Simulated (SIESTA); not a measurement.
**Input and output of a self-consistent single point for InAs (R3m, 2 atoms in the cell) (SIESTA)**

Method: LDA PW92, numerical atomic orbitals TZP, PseudoDojo LDA standard norm-conserving potentials (rewritten from UPF to PSML) run with SIESTA 5.4.2.

This input was run:

```
# files in the folder: In.psml As.psml (PseudoDojo LDA standard)
SystemName  InAs
SystemLabel inas

NumberOfAtoms                2
NumberOfSpecies              2
%block ChemicalSpeciesLabel
  1 49 In
  2 33 As
%endblock ChemicalSpeciesLabel
LatticeConstant              4.272212 Ang
%block LatticeVectors
     0.000000000    0.707106763    0.707106763
     0.707106763    0.000000000    0.707106763
     0.707106763    0.707106763    0.000000000
%endblock LatticeVectors
AtomicCoordinatesFormat      ScaledCartesian
%block AtomicCoordinatesAndAtomicSpecies
     0.006757112    0.006757112    0.006757112  1
     0.353553382    0.353553382    0.353553382  2
%endblock AtomicCoordinatesAndAtomicSpecies

XC.functional                LDA
XC.authors                   PW92
PAO.BasisSize                TZP
PAO.EnergyShift              0.01 Ry
MeshCutoff                   300 Ry
%block kgrid.MonkhorstPack
    6   0   0  0.0
    0   6   0  0.0
    0   0   6  0.0
%endblock kgrid.MonkhorstPack
OccupationFunction           FD
ElectronicTemperature        580.23 K

MaxSCFIterations             150
SCF.Mixer.Method             Pulay
SCF.Mixer.Weight             0.2
SCF.Mixer.History            8
SCF.DM.Tolerance             1.0E-04
Diag.ParallelOverK           true
WriteForces                  true
```

Output, abridged:

```
reinit: Reading from file input.fdf

reinit: System Name: InAs
reinit: System Label: inas

coor:   Atomic-coordinates input format  =     Cartesian coordinates
coor:                                          (in units of alat)

siesta: Atomic coordinates (Bohr) and species
siesta:      0.05455   0.05455   0.05455  1        1
siesta:      2.85435   2.85435   2.85435  2        2

siesta: System type = bulk

initatomlists: Number of atoms, orbitals, and projectors:      2    44    36

siesta: ******************** Simulation parameters ****************************
redata: Spin configuration                          = none
redata: Time-Reversal Symmetry                      = T
redata: Number of Atomic Species                    =        2
redata: Mesh Cutoff                                 =   300.0000 Ry
redata: Net charge of the system                    =     0.0000 |e|
redata: Min. number of SCF Iter                     =        0
redata: Max. number of SCF Iter                     =      150
redata: SCF convergence failure will abort job
redata: SCF mix quantity                            = Hamiltonian
redata: Mix DM or H after convergence               =   F
redata: Recompute H after scf cycle                 =   F
redata: Mix DM in first SCF step                    =   T
redata: No kicks to SCF
redata: DM Mixing Weight for Kicks                  =     0.5000
redata: Require Harris convergence for SCF          =   F
redata: Harris energy tolerance for SCF             =     0.000100 eV
redata: Require DM convergence for SCF              =   T
redata: DM tolerance for SCF                        =     0.000100
redata: Require EDM convergence for SCF             =   F
redata: EDM tolerance for SCF                       =     0.001000 eV
redata: Require H convergence for SCF               =   T
redata: Hamiltonian tolerance for SCF               =     0.001000 eV
redata: Require (free) Energy convergence for SCF   =   F
redata: (free) Energy tolerance for SCF             =     0.000100 eV
redata: Using DFT-D3 dispersion                     =   F
redata: Using Saved Data (generic)                  =   F
redata: Method of Calculation                       = Diagonalization
redata: Electronic Temperature                      =   580.2300 K
redata: Number of TDED substeps                     =        3
redata: Dynamics option                             = Single-point calculation
redata: Save all siesta data in one NC              =   F
redata: ***********************************************************************

%block SCF.Mixers
  Pulay
%endblock SCF.Mixers

%block SCF.Mixer.Pulay
  # Mixing method
  method pulay
  variant stable

  # Mixing options
  weight 0.2000
  weight.linear 0.2000
  history 8
%endblock SCF.Mixer.Pulay

DM_history_depth set to one: no extrapolation allowed by default for geometry relaxation
Size of DM history Fstack: 1
Total number of electrons:    28.000000
Total ionic charge:    28.000000

* ProcessorY, Blocksize:    1  45

* Orbital distribution balance (max,min):    44    44

k-point displ. along   1 input, could be:     0.00    0.50
k-point displ. along   2 input, could be:     0.00    0.50
k-point displ. along   3 input, could be:     0.00    0.50
 Kpoints in:          144 . Kpoints trimmed:          132

siesta: k-grid: Number of k-points = 132
siesta: k-points from Monkhorst-Pack grid
siesta: k-cutoff (effective) =    12.817 Ang
siesta: k-point supercell and displacements
siesta: k-grid:     6     0     0      0.000
siesta: k-grid:     0     6     0      0.000
siesta: k-grid:     0     0     6      0.000

diag: Algorithm                                     = D&C
diag: Parallel over k                               =   F
diag: Use parallel 2D distribution                  =   F
diag: Parallel block-size                           = 45
diag: Parallel distribution                         =     1 x     1
diag: Used triangular part                          = Lower
diag: Absolute tolerance                            =  0.100E-15
diag: Orthogonalization factor                      =  0.100E-05
diag: Memory factor                                 =  1.0000

superc: Internal auxiliary supercell:     5 x     5 x     5  =     125
superc: Number of atoms, orbitals, and projectors:    250   5500   4500

                        Single-point calculation

superc: Internal auxiliary supercell:     5 x     5 x     5  =     125
superc: Number of atoms, orbitals, and projectors:    250   5500   4500

outcell: Unit cell vectors (Ang):
        0.000000    3.020910    3.020910
        3.020910    0.000000    3.020910
        3.020910    3.020910    0.000000

outcell: Cell vector modules (Ang)   :    4.272212    4.272212    4.272212
outcell: Cell angles (23,13,12) (deg):     60.0000     60.0000     60.0000
outcell: Cell volume (Ang**3)        :     55.1370
new_DM -- step:     1
Initializing Density Matrix...

Attempting to read DM from file... Failed...
DM filled with atomic data:

InitMesh: MESH = 40 x 40 x 40 = 64000
InitMesh: Mesh cutoff (required, used) =   300.000   363.419 Ry

stepf: Fermi-Dirac step function

        iscf     Eharris(eV)        E_KS(eV)     FreeEng(eV)     dDmax    Ef(eV) dHmax(eV)
   scf:    1    -4684.574683    -4684.476409    -4684.477138  1.583051 -4.126437  4.472689
   scf:    2    -4684.973117    -4684.740601    -4684.741535  0.080093 -4.145207  2.884440
   scf:    3    -4684.995248    -4684.895577    -4684.896320  0.085458 -4.136842  0.724013
   scf:    4    -4684.909990    -4684.904386    -4684.905124  0.038538 -4.220089  0.099901
   scf:    5    -4684.901140    -4684.903253    -4684.903997  0.011159 -4.204975  0.257665
   scf:    6    -4684.905337    -4684.904576    -4684.905315  0.008529 -4.204476  0.002615
   scf:    7    -4684.904576    -4684.904576    -4684.905315  0.000082 -4.205135  0.004477
   scf:    8    -4684.904576    -4684.904576    -4684.905316  0.000121 -4.204777  0.001393
   scf:    9    -4684.904576    -4684.904576    -4684.905316  0.000057 -4.204703  0.000061

SCF Convergence by DM+H criterion
max |DM_out - DM_in|         :     0.0000566730
max |H_out - H_in|      (eV) :     0.0000614489
SCF cycle converged after 9 iterations

Using DM_out to compute the final energy and forces

siesta: E_KS(eV) =            -4684.9046

siesta: E_KS - E_eggbox =     -4684.9046

siesta: Atomic forces (eV/Ang):
     1   -0.230310   -0.230310   -0.230310
     2    0.230232    0.230232    0.230232
   Tot   -0.000078   -0.000078   -0.000078
   Max    0.230310
   Res    0.230271    sqrt( Sum f_i^2 / 3N )
   Max    0.230310    constrained

Stress tensor Voigt[x,y,z,yz,xz,xy] (kbar):        2.48        2.48        2.48       -7.28       -7.28       -7.28
(Free)E + p*V (eV/cell)    -4684.9906
Target enthalpy (eV/cell)    -4684.9053

siesta: Program's energy decomposition (eV):
siesta: Ebs     =      -652.071663
siesta: Eions   =      5244.322484
siesta: Ena     =       292.064970
siesta: Ekin    =      3206.565322
siesta: Enl     =     -1785.466874
siesta: Eso     =         0.000000
siesta: Edftu   =         0.000000
siesta: DEna    =        19.112927
siesta: DUscf   =         0.523457
siesta: DUext   =         0.000000
siesta: Ex      =     -1082.792134
siesta: Ec      =       -90.589761
siesta: Exc     =     -1173.381895
siesta: Eharris =     -4684.904576
siesta: Etot    =     -4684.904576
siesta: FreeEng =     -4684.905316

siesta: Atomic forces (eV/Ang):
siesta:      1   -0.230310   -0.230310   -0.230310
siesta:      2    0.230232    0.230232    0.230232
siesta: ----------------------------------------
siesta:    Tot   -0.000078   -0.000078   -0.000078

siesta: Stress tensor (static) (eV/Ang**3):
siesta:     0.001547   -0.004541   -0.004541
siesta:    -0.004541    0.001547   -0.004541
siesta:    -0.004541   -0.004541    0.001547

siesta: Cell volume =         55.137028 Ang**3

siesta: Pressure (static):
siesta:                Solid            Molecule  Units
siesta:          -0.00001685         -0.00008424  Ry/Bohr**3
siesta:          -0.00154672         -0.00773434  eV/Ang**3
siesta:          -2.47812460        -12.39177435  kBar
```

The run converged in 9 iterations.

The starting cell has typed, rounded lattice constants, without a prior relaxation at this level. Its lattice was rescaled by up to half a per cent. One atom was moved a little off its site on purpose. Values carry the incompleteness of an atom-centred basis. The run gives no clean gap (levels at the Fermi energy touch, overlap or are partly filled at this smearing), which alone does not show that the compound is a metal.

Cost on one core of a shared machine: roughly 40 s.
